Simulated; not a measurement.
An input (PBE, PAW, cutoff 420 eV, no spin-orbit coupling, earlier PAW set):

Input:
```yaml
crystal:
  lattice:
    - [4.1983860069, 0, 0]
    - [2.0991930035, 3.6359089369, 0]
    - [2.0991930035, -1.2119696456, 3.2622589334]
  atoms:
    - { symbol: As, position: [0.5, 0.75, 0.25] }
    - { symbol: Ga, position: [0, 0, 0] }
basis: { ecutwfc: 420, ecutrho_ratio: 4, xc_grid: 2, fft_grid_basis: typed }
kpoints: { mp_grid: { grid: [10, 10, 10] } }
hamiltonian:
  xc: pbe
  dispersion: none
  pseudopotentials: { paw: { folder: ./paw }, kind: paw }
scf: { occupations: { method: fermi_dirac, width: 0.05 } }
relax: { f_tol: 0.005, max_steps: 50, cell: { stress_tol: 0.01, fix: [a, b, gamma] } }
output: { forces: true, stress: true }
checkpoint: { write: state.ck, write_every: 1000 }
```

Question: Which symmetry and how many k-points will the program report, and about how many plane waves at Γ?

Answer: Space group R3m (ITA 160) with 6 operations, k-points 116 of 1000, and 959 plane waves at Γ.

Question: And the final pressure?

Answer: -2.74 GPa (compression positive).

The cells carry an imposed strain or load. Whether these cells are dynamically stable was not tested. The cell was made from GaAs in the zinc blende structure (space group F-43m, No. 216) by this change: biaxial strain +3.33 %, plane normal [111], relaxed out of plane.
